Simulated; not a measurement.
**Element substitutions in Rb2LiTlF6**

The parent structure is Rb2LiTlF6 (space group Fm-3m, No. 225; a = 8.5047 Å; a cell from a computed database, its experimental status unchecked).

Each row replaces one element on all its sites; cell and atoms are relaxed.

The values are results of PBEsol (plane waves to 420 eV, PAW, no SOC), not measurements.

| change | gap character | shortest interatomic distance | band gap | density |
|---|---|---|---|---|
| base | direct at Γ | 2.080 Å | 3.57 eV | 5.36 g/cm³ |
| Li → Cs | indirect, L → Γ | 2.166 Å | 3.53 eV | 4.42 g/cm³ |
| Li → K | indirect, L → Γ | ? | ? | ? |
| Tl → Au | direct at X | 2.075 Å | 0.38 eV | 5.49 g/cm³ |

**Question.** Some entries are withheld; estimate them.

**Answer.** 
- Li → K, shortest interatomic distance: 2.162 Å
- Li → K, band gap: 3.82 eV
- Li → K, density: 4.39 g/cm³

The magnetic state is the one reached from the starting moments; the real material's order can differ, and small cells can't hold many antiferromagnetic ones. Spin-orbit coupling, missing from the scalar runs, can matter with Au and Tl. No phonon test of stability was made. For CsRb2TlF6, Rb2KTlF6 and Rb2LiAuF6 in this form, whether it has been made was not checked. Where the two band edges lie in opposite spin channels, the gap is a spin-flip gap.

The program is an electronic-structure code.
